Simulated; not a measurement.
Some atoms of an NVE trajectory of AlN (zinc blende; a metastable form), cell Al32N32, with the crystal as the starting point [in the run: it stayed crystalline; mean temperature 285 K (target 300 K); density 3.17 g/cm³, volume +2 % from the start crystal's]; time step 1.0 fs, velocity Verlet. Calculation: PBE (plane waves, PAW). On the run's last frame a denser k-mesh moved the forces by 0.011 eV/Å rms, the static pressure by 0.16 GPa and the free energy by -15 meV/atom, which is about how far such values are converged.

```tsv
atom	mass (u)	x y z (Å)	v (Å/fs)	F (eV/Å)
N19	14.007	3.45870 5.73350 0.82218	-0.000221 -0.001037 0.001655	-0.0409 -1.1990 1.9049
Al30	26.982	0.09660 6.77531 6.45157	-0.001081 0.001912 -0.002028	0.7453 -0.2989 0.4193
Al39	26.982	6.82878 0.15735 2.09192	0.004646 -0.001887 0.000480	-0.0118 -0.4411 -0.1835
N60	14.007	7.86110 7.89620 7.57499	0.007956 0.004619 0.000672	0.2444 0.1343 -0.1649
```

Problem. Give their positions one step later.

Solution. x' = x + vΔt + FΔt²/(2m), with 1 eV/(Å·u) = 0.0096485 Å/fs².
| atom | x' y' z' (Å) |
|---|---|
| N19 | 3.45846 5.73205 0.82449 |
| Al30 | 0.09565 6.77716 6.44962 |
| Al39 | 6.83342 0.15539 2.09237 |
| N60 | 7.86914 7.90086 7.57560 |
